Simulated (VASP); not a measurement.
TiO2: band gap against strain

TiO2 (rutile, P4_2/mnm, 10.450 Å³/atom and stress up to 0.24 GPa in the relaxed cell, c along z) under an equal strain ε along all three axes. r2SCAN in VASP (plane waves, PAW), 600 eV, 8×8×10 Γ-centred mesh, Gaussian smearing 0.05 eV; ions are relaxed, or left where forces stay under 0.02 eV/Å, within the symmetry of each cell. Gaps are the smallest on the run's k-mesh, which can miss an edge that lies off it, without spin-orbit coupling; in all rows the valence edge lies at Γ and the conduction edge at Γ.

Here s stands for strain and Eg for gap.

| strain (%) | gap (eV) |
|---|---|
| 0.00 | 2.212 |
| 0.50 | 2.194 |
| 1.00 | 2.176 |
| 1.50 | 2.159 |
| 3.00 | ? |

Using a straight line, estimate the missing Eg at s = 3.00 from the other rows, showing the fit.

Means: s 0.75000, Eg 2.1852. About the means, the sum of products is -0.044250 and the sum of squares of s is 1.2500; the slope is their ratio. Least squares gives Eg = 2.2118 - 0.03540·s. Residuals (row less fit): 0.0002, -0.0001, -0.0004, 0.0003; standard error 0.0004 (degrees of freedom: 2). Over these rows the gap moves by -3.54 ± 0.03 eV per unit strain, or -1.2 eV per unit of ln V. At the withheld row, Eg = 2.2118 - 0.03540 × 3.0 = 2.1056 eV. The calculation gives 2.116 eV, 0.0104 eV above the prediction (10.8 % of the range of Eg in the table). The row lies outside the fitted rows, so this is an extrapolation. The scatter of the fitted rows lies at the last printed digit.

A polynomial of degree 2 through the 6 other runs of the series gives 2.115 there, so most of the miss is curvature that the fit leaves out. The primitive cell can neither tilt nor turn polar against its symmetry, as such crystals can under strain. Rows are the converged runs of the series near zero and its far end, less any whose ions stayed unrelaxed beside relaxed ones; series whose fitted rows scatter by over a few per cent of the range, as at a crossing or softening among them, aren't shown in this form. Most that stay on the fit to the last digits aren't either.
